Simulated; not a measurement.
Start of a relaxation of blue-P on blue-P (facing P atop P, which symmetry holds and which is mostly a maximum against sliding; blue-P a predicted or substrate-bound sheet, here free):

```
CELL_PARAMETERS angstrom
      3.25388     0.00000     0.00000
     -1.62694     2.81794     0.00000
      0.00000     0.00000    23.83000
ATOMIC_POSITIONS crystal
  P  0.33333 0.66667 0.37768
  P  0.66667 0.33333 0.42971
  P  0.66667 0.33333 0.57029
  P  0.00000 0.00000 0.62232
```

Calculation: PBE+D3(BJ) (plane waves to 420 eV, PAW). Spin–orbit coupling is left out. Its k-point mesh 12×12×1, Fermi–Dirac width 0.01 eV. A dipole correction is on.

Held fixed: the whole cell; free forces relaxed under 0.012 eV/Å.

Problem. What does it relax into, and how much energy is released?

Solution. The energy falls by 0.056 eV, and the end has space group P-3m1, which the start had and the run cannot lower; the largest move of an atom within the cell is 0.256 Å (P4).

```
CELL_PARAMETERS angstrom
      3.25388     0.00000     0.00000
     -1.62694     2.81794     0.00000
      0.00000     0.00000    23.83000
ATOMIC_POSITIONS crystal
  P  0.33333 0.66667 0.36692
  P  0.66667 0.33333 0.41917
  P  0.66667 0.33333 0.58083
  P  0.00000 0.00000 0.63308
```
